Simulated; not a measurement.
# fcc Al (1 1 0) on cubic ZrO2 (1 1 0) (film strained to the substrate, faces as cut)

A periodic stack without vacuum, fcc Al (1 1 0) on cubic ZrO2 (1 1 0) (film strained to the substrate, faces as cut): substrate slab O32Zr16, film Al24, surface cells [[0, 2], [-1, 0]] and [[-1, 2], [-1, -1]], film strained by +3.3 and +3.3 %, faces OZr/OZr and Al/Al as cut (like faces can put a slab off its formula).

The start was prepared with a machine-learned potential, and the result is one local minimum, with the in-plane cell held and forces under 0.04 eV/Å; the film can end far from its bulk form. The oxide was cut from cubic ZrO2, but its oxygens have moved well off the ideal fluorite sites, so it is no longer cubic here.

Level of theory: PBE (plane waves to 420 eV, PAW). Scalar-relativistic, without spin–orbit coupling; the runs are not spin-polarised; PBE gaps are too small against experiment. Its k-point mesh 4×5×1, Fermi–Dirac width 0.05 eV.

- interface area = 37.0 Å²
- period = 27.20 Å
- gaps between the outermost planes at the two interfaces = 1.57 and 1.57 Å
- Al–Zr contacts across the interfaces within 1.22 times the sum of covalent radii = 12, mean 3.25 Å
- Al–O contacts across the interfaces within 1.22 times the sum of covalent radii = 4, mean 1.83 Å

```xyz
72
Lattice="7.2345 0.0005 0.0980 0.0002 5.1159 -0.0413 3.3903 -1.9299 27.2681" Properties=species:S:1:pos:R:3 pbc="T T T"
O      5.1370     3.7681     2.6440
O      0.9339     3.7069     3.0304
O      7.3283     4.1690     0.6567
O      2.9709     3.8180     1.2656
O      6.5682     1.6569     1.2824
O      2.8859     1.5115     0.3763
O      4.4986     1.2039     2.8173
O      1.4604     1.1458     2.7072
O      1.3409     3.6672     6.3220
O      4.4231     3.6465     6.8033
O      3.1229     3.4017     4.3972
O      6.4079     3.3412     5.1342
O      2.7443     0.9249     4.9361
O      6.6923     0.9041     4.4576
O      0.8147     1.1424     6.7093
O      4.8601     1.0083     6.3595
O      4.6514     4.2094     9.9529
O      7.9364     4.1490    10.6898
O      6.6361     3.9041     8.2838
O      2.4839     3.8829     8.6670
O      6.1990     1.4264     8.7688
O      3.0099     1.2918     8.3210
O      4.3668     1.5307    10.6707
O      8.3148     1.5099    10.1922
O      8.0884     3.7326    13.8214
O      3.7310     3.3816    14.4303
O      2.8909     3.8432    11.9586
O      5.9223     3.7826    12.4431
O      2.3642     1.2884    12.3231
O      6.5605     1.2308    12.3109
O      8.1732     0.9232    14.7520
O      4.4909     0.7779    13.8459
Zr     3.0130    -0.2692     3.0221
Zr     6.6423     0.0384     2.5338
Zr     4.6619     2.5384     0.9565
Zr     1.2673     2.5657     1.2083
Zr     6.4732    -0.2543     6.5104
Zr     2.8984    -0.0782     6.7578
Zr     1.1122     2.3224     4.6751
Zr     4.7699     2.2091     4.6904
Zr     2.7124     0.1118    10.3552
Zr     6.2892     0.2257    10.4379
Zr     4.5859     2.6890     8.6179
Zr     8.1607     2.5130     8.3705
Zr     6.3972    -0.1036    14.1717
Zr     2.5573    -0.1314    13.8220
Zr     8.0461     2.7040    12.1062
Zr     4.4168     2.3963    12.5945
Al     8.4811     3.3142    17.6549
Al     3.6704     1.3193    17.5582
Al     6.0177    -0.2131    17.4654
Al     8.4452     0.8061    16.5476
Al     3.7190    -1.4287    16.2831
Al     6.1138     2.3692    16.3891
Al     6.0140    -0.1797    20.3906
Al     8.4432     3.2218    20.4678
Al     3.6432     1.5227    20.4167
Al     6.0490     2.3627    19.0952
Al     8.4821     0.6641    19.2459
Al     3.6410    -1.0918    19.0915
Al     3.5739     1.5962    23.2069
Al     5.9674    -0.1592    23.1506
Al     8.4006     3.2580    23.2600
Al     3.5718    -1.0183    21.8817
Al     6.0064     2.3990    21.8873
Al     8.4355     0.6846    22.0058
Al     8.3358     3.2515    25.9660
Al     3.4959     1.9330    26.0153
Al     6.0042    -0.3012    25.8488
Al     8.4317     0.7180    24.9311
Al     3.5446    -0.8149    24.7402
Al     5.9685     2.3066    24.7002
```
